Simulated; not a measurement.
System: L1₂ (Cu3Au-type) Fe3Pt. Method: r²SCAN (plane waves, PAW).

Settings: plane-wave cutoff 500 eV, 14×14×14 k mesh, Fermi–Dirac smearing 0.1 eV, spin-polarised start, scalar-relativistic PAW data made under PBE.

Cell (relaxed at this level):

```xyz
4
Lattice="3.7462 0.0000 0.0000 0.0000 3.7462 0.0000 0.0000 0.0000 3.7462" Properties=species:S:1:pos:R:3 pbc="T T T"
Fe     0.0000     1.8731     1.8731
Fe     1.8731     0.0000     1.8731
Fe     1.8731     1.8731     0.0000
Pt     0.0000     0.0000     0.0000
```

Problem. What does this level give for the magnetic moment (largest site, within a sphere)?

Solution. 
magnetic moment (largest site, within a sphere): 3.11 μB

The run finds no gap.

Note: the magnetic order was assumed, not searched for or taken from measurement.

Moments are spin moments.

Spin–orbit coupling is not included.

Computed values are for the static lattice.

The program is a code for electronic structure.
